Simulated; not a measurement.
**CdS under a change: x(Te) = 0.333, 12 atoms, Cm**

Base system: CdS in the wurtzite structure (space group P6_3mc, No. 186; a = 4.1235 Å, c = 6.7111 Å).

The other end (x = 1) is CdTe in the wurtzite structure (space group P6_3mc, No. 186; a model cell, its experimental status unchecked): 34.18 Å³/atom, gap 0.69 eV; this end may not be an ambient phase.

Modification: Te replaces 33.3 % of the S, ordered in a cell of 12 atoms (starting symmetry Cm) and fully relaxed.

All numbers come from PBEsol (plane waves to 420 eV, PAW, without spin-orbit coupling). k-mesh 8×8×4 (Γ-centred); smearing 0.05 eV (Fermi–Dirac), for the changed cell.

The volume per atom rises by 2.897 Å³ to 27.60 Å³ and the density grows by 0.448 g/cm³ to 5.30 g/cm³. The band gap falls by 0.74 eV (1.09 eV → 0.35 eV) and the gap character (in this cell's own zone, which can be folded) remains direct at Γ. The valence-band top at Γ (three highest levels, from the VBM) changes from 0.00, 0.00, -0.05 eV to 0.00, -0.02, -0.51 eV and the mixing energy amounts to +35 meV/atom (against an end that may be hypothetical). The deviation of the volume from the linear (Vegard-type) interpolation amounts to -0.9 % and the bowing parameter b of this ordering, from Eg = [1−x] Eg[0] + x Eg[1] − b x [1−x], amounts to 2.7 eV. The mean first-shell distances amounts to S–Cd 2.551 Å (shortest in the end compound 2.521 Å), Te–Cd 2.764 Å (shortest in the end compound 2.809 Å).

Final structure:

```xyz
12
Lattice="7.8814 -2.1421 0.0000 7.8814 2.1421 0.0000 -2.7400 0.0000 9.8100" Properties=species:S:1:pos:R:3 pbc="T T T"
Cd     8.4128     0.0000     1.2930
Cd     2.3272     0.0000     4.3415
Cd    11.8508     0.0000     7.3847
Cd     4.1448     0.0000     0.8312
Cd    13.8439     0.0000     3.8303
Cd     7.7428     0.0000     6.8211
Te     9.5517     0.0000     8.9209
S      6.1223     0.0000     2.4528
S      0.0384     0.0000     5.4577
S      1.8213     0.0000     1.8724
S     11.5003     0.0000     4.8929
Te     5.4130     0.0000     8.3051
```

Each cell is one ordered arrangement of few atoms, which overstates ordering effects compared with a random alloy. Spin-orbit coupling, missing from the scalar runs, can matter with Te. Whether these cells are dynamically stable was not tested. This is not the structure that CdTe has at room temperature and ambient pressure. Labels are those of the standard path for the cell's own space group.

The program is a first-principles code.
